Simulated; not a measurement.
# Response to strain in GaN

Start from GaN in the zinc blende structure (space group F-43m, No. 216; a = 4.549 Å). Axes: x, y, z lie along the cube axes.

Strains are applied to the cell and any free atomic positions relax; under biaxial strain the out-of-plane vector relaxes too.

Calculations: Kohn–Sham DFT with the PBE functional, run with PAW and 420 eV plane waves, no SOC.

Notes on the quantities. energy relative to the base: free energy F.

```json
[
 {"biaxial strain, plane normal [111], relaxed out of plane (%)": "-2.5", "energy relative to the base (meV/atom)": "19.9"},
 {"biaxial strain, plane normal [111], relaxed out of plane (%)": "-2.08", "energy relative to the base (meV/atom)": "13.6"},
 {"biaxial strain, plane normal [111], relaxed out of plane (%)": "-1.67", "energy relative to the base (meV/atom)": "8.7"},
 {"biaxial strain, plane normal [111], relaxed out of plane (%)": "-1.25", "energy relative to the base (meV/atom)": "4.8"},
 {"biaxial strain, plane normal [111], relaxed out of plane (%)": "-0.83", "energy relative to the base (meV/atom)": "?"},
 {"biaxial strain, plane normal [111], relaxed out of plane (%)": "-0.42", "energy relative to the base (meV/atom)": "0.6"},
 {"biaxial strain, plane normal [111], relaxed out of plane (%)": "0", "energy relative to the base (meV/atom)": "0.0"}
]
```

Task: Fit ΔE = Aε² + Bε³ (ε in %) to the rows shown and predict the withheld row.

Result: Least squares on the printed values gives A = 2.98 and B = -0.082 meV/atom (largest residual 0.1 meV/atom); this predicts 2.1 meV/atom, and the run gives 2.1 meV/atom, in agreement.

Whether these cells are dynamically stable was not tested. This is not the structure that GaN has at room temperature and ambient pressure.
